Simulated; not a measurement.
Start of a relaxation of Ga(P,Bi) alloy cell Bi3Ga8P5 (zinc blende start), prepared with a machine-learned potential:

```xyz
16
Lattice="0.0000 5.6868 5.6868 5.6868 0.0000 5.6868 5.9367 5.9367 -0.2499" Properties=species:S:1:pos:R:3 pbc="T T T"
Ga    -0.4349    -0.0678     0.0678
Ga     3.1132     3.1034    -0.2698
Ga     2.7757    -0.0678     3.2783
Ga     5.8393     2.9958     2.6910
Ga    -0.0870     2.7564     2.9304
Ga     3.1132     5.9566     2.5834
Ga     2.7756     2.4085     5.7546
Ga     5.9469     5.9566     5.4170
Bi     1.5956     1.3727     1.2479
P      4.4132     4.3830     1.3038
P      4.3158     1.4724     4.2145
P      7.2264     4.3830     4.1170
Bi     1.5956     4.4390     4.3141
P      4.4867     7.3301     4.0436
Bi     4.2161     4.4390     6.9347
P      7.2264     7.2567     6.9907
```

Computed with PBE (plane waves to 420 eV, PAW). No spin–orbit coupling. Its k-point mesh 4×4×4, Fermi–Dirac width 0.01 eV.

Held fixed: nothing of the cell; free forces relaxed under 0.03 eV/Å.

Q: What does it relax into, and how much energy is released?

A: The energy falls by 0.624 eV, and the end has space group R3m, which the start had and the run cannot lower.

```xyz
16
Lattice="0.0000 5.8470 5.8470 5.8470 0.0000 5.8470 5.8987 5.8987 -0.0517" Properties=species:S:1:pos:R:3 pbc="T T T"
Ga    -0.2488    -0.0082     0.0082
Ga     3.0502     3.0767    -0.1267
Ga     2.9153    -0.0082     3.1723
Ga     5.9003     2.9768     2.8702
Ga    -0.1394     2.7841     3.0628
Ga     3.0502     5.9737     2.7703
Ga     2.9153     2.6747     5.8552
Ga     6.0002     5.9737     5.7203
Bi     1.4899     1.4679     1.4336
P      4.4109     4.4356     1.4114
P      4.3815     1.4580     4.3889
P      7.3591     4.4356     4.3596
Bi     1.4899     4.4134     4.3791
P      4.4033     7.3268     4.3672
Bi     4.3914     4.4134     7.2806
P      7.3591     7.3344     7.2584
```
